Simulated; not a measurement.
Base system: AlP in the zinc blende structure (space group F-43m, No. 216; a = 5.479 Å). Axes: x, y, z lie along the cube axes.

Structures relaxed with Kohn–Sham DFT with the r2SCAN functional, run with PAW and 500 eV plane waves, spin-orbit coupling left out.

Base:

Simulated powder pattern, Co Kα, λ = 1.79026 Å (kinematic, ideal powder, no thermal factors, no anomalous dispersion; the 10 strongest lines at most, above 2 %, up to 2θ = 90°):

```json
[
 {"2θ (°)": "32.88", "I/Imax (%)": "100", "hkl": "(111)"},
 {"2θ (°)": "55.05", "I/Imax (%)": "64", "hkl": "(220)"},
 {"2θ (°)": "65.62", "I/Imax (%)": "38", "hkl": "(311)"},
 {"2θ (°)": "81.62", "I/Imax (%)": "11", "hkl": "(400)"}
]
```

The change: the cell is compressed by 2.10 % along y with no lateral relaxation, atoms relaxed at fixed cell.

Predict the new powder pattern.


Simulated powder pattern, Co Kα, λ = 1.79026 Å (kinematic, ideal powder, no thermal factors, no anomalous dispersion; the 10 strongest lines at most, above 2 %, up to 2θ = 90°):

```
2θ (°)  d (Å)  I/Imax (%)    hkl
------  -----  ----------  -----
33.12   3.140         100  (111)
55.05   1.937          22  (220)
55.69   1.916          42  (202)
65.77   1.649          26  (311)
66.93   1.623          12  (113)
81.62   1.370         7.2  (400)
83.76   1.341         3.4  (004)
```

The indices refer to the base's conventional cell; one index is shown for lines that coincide. The space group is now I-4m2 (No. 119).

The cells carry an imposed strain or load. Stability against distortions was not tested.
